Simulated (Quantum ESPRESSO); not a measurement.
A user runs Quantum ESPRESSO on InAsPd5 (P4/mmm, 7 atoms in the cell) and asks whether the run is sound. The aim is a self-consistent single point with DFT, PBEsol, plane waves, GBRV 1.5 ultrasoft (PBESOL) pseudopotentials.

Cell that was meant: a = 4.0538 Å, b = 4.0538 Å, c = 7.0997 Å, α = 90.00°, β = 90.00°, γ = 90.00°.

Part of the input:

```fortran
/
&system
  ibrav = 0
  nat = 6
  ntyp = 3
  ecutwfc = 40
  ecutrho = 320
```

Log, with long lists cut:

```
     Message from routine setup:
     using ibrav=0 with symmetry is DISCOURAGED, use correct ibrav instead
     G-vector sticks info
   [... lines left out ...]
        k(    2) = (   0.0000000   0.0000000   0.1903271), wk =   0.0533333
        k(    3) = (   0.0000000   0.2000000   0.0000000), wk =   0.1066667
   [... 9 lines left out ...]

     Dense  grid:    76005 G-vectors     FFT dimensions: (  45,  45,  80)

     Smooth grid:    26987 G-vectors     FFT dimensions: (  32,  32,  60)

     Initial potential from superposition of free atoms

     starting charge      78.4997, renormalised to      82.0000

     negative rho (up, down):  3.095E-01 0.000E+00
     Self-consistent Calculation

     iteration #  1     ecut=    40.00 Ry     beta= 0.70

     negative rho (up, down):  2.945E-01 0.000E+00

     total energy              =    -954.49033455 Ry
     estimated scf accuracy    <      21.83887347 Ry

     iteration #  2     ecut=    40.00 Ry     beta= 0.70

     negative rho (up, down):  3.036E-01 0.000E+00

     total energy              =    -940.68343461 Ry
     estimated scf accuracy    <     148.67901840 Ry

     iteration #  3     ecut=    40.00 Ry     beta= 0.70

     negative rho (up, down):  3.079E-01 0.000E+00

     total energy              =    -963.79742502 Ry
     estimated scf accuracy    <      32.31393742 Ry

   [... 10 blocks of this kind left out ...]

     iteration # 14     ecut=    40.00 Ry     beta= 0.70

     negative rho (up, down):  3.073E-01 0.000E+00

     total energy              =    -967.85396160 Ry
     estimated scf accuracy    <          1.8E-09 Ry

     iteration # 15     ecut=    40.00 Ry     beta= 0.70

     negative rho (up, down):  3.073E-01 0.000E+00
     End of self-consistent calculation

     the Fermi energy is    12.6957 ev

!    total energy              =    -967.85396160 Ry
     estimated scf accuracy    <          2.0E-12 Ry
     smearing contrib. (-TS)   =      -0.00044141 Ry
     internal energy E=F+TS    =    -967.85352019 Ry

     convergence has been achieved in  15 iterations

     negative rho (up, down):  3.073E-01 0.000E+00

     Forces acting on atoms (cartesian axes, Ry/au):

     atom    1 type  1   force =     0.00000000    0.00000000    0.00000000
     atom    2 type  2   force =     0.00000000    0.00000000    0.00000000
     atom    3 type  3   force =     0.00000000    0.00000000   -0.00627834
     atom    4 type  3   force =     0.00000000    0.00000000    0.00627834
   [... lines left out ...]
     Total force =     0.012557     Total SCF correction =     0.000005
   [... lines left out ...]

     negative rho (up, down):  3.073E-01 0.000E+00
          total   stress  (Ry/bohr**3)                   (kbar)     P=      -93.17
  -0.00061759   0.00000000   0.00000000          -90.85        0.00        0.00
   0.00000000  -0.00061759   0.00000000            0.00      -90.85        0.00
   0.00000000   0.00000000  -0.00066491            0.00        0.00      -97.81

   JOB DONE.
```

Question: Is this run sound? If not, what is wrong?

Answer: The run is not sound. The fault is an atom count that does not match the list of atoms. The program trusts the stated count: too many runs off the end of the list, too few drops the atoms past the count, here the last Pd, with only a warning near the top of the log. To fix it, make the count match the list. The run converged in 15 iterations without an error; against the sound input the pressure goes from -7.76 to -9.32 GPa and the largest force goes from 0.060 to 0.161 eV/Å. The full log also holds: “Warning: card PD    0.00000000    0.00000000    0.00000000 ignored”.

The sound input it was made from differs as follows (other fixes are possible):
```diff
-  nat = 6
+  nat = 7
```

With that input, the run converged in 14 iterations: free energy E − TS -15872.5979 eV; Fermi level (on the code's own zero) 15.45 eV; pressure -7.76 GPa; largest force (vector length) 0.060 eV/Å (DFT, PBEsol, plane waves, GBRV 1.5 ultrasoft (PBESOL) pseudopotentials).

On the sound input: the starting cell comes from a database of computed structures (which also holds hypothetical and non-ambient phases and stackings), without a prior relaxation at this level. Its lattice was rescaled by a random factor within 2.5 % of one. Spin polarisation is off. With a pressure of about -8 GPa the cell is away from its equilibrium volume at this level.
